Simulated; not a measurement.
A structure of wurtzite GaN, (0001) cell off equilibrium:

```xyz
4
Lattice="3.2200 0.0000 0.0000 -1.6100 2.7886 0.0000 0.0000 0.0000 5.2400" Properties=species:S:1:pos:R:3 pbc="T T T"
Ga     0.0000     1.8591     0.0000
N      0.0000     1.8591     1.9702
Ga     1.6100     0.9295     2.6200
N      1.6100     0.9295     4.5902
```

Computed with PBE (plane waves to 420 eV, PAW). Scalar-relativistic, without spin–orbit coupling. Its k-point mesh 12×12×6, Fermi–Dirac width 0.01 eV.

Q: What forces act on the atoms (eV/Å, in the order given), and what is the pressure?

A: 
```csv
atom,Fx,Fy,Fz
Ga1,0.000,0.000,-0.051
N2,0.000,0.000,0.051
Ga3,0.000,0.000,-0.051
N4,0.000,0.000,0.051
```

Pressure: -0.07 GPa.
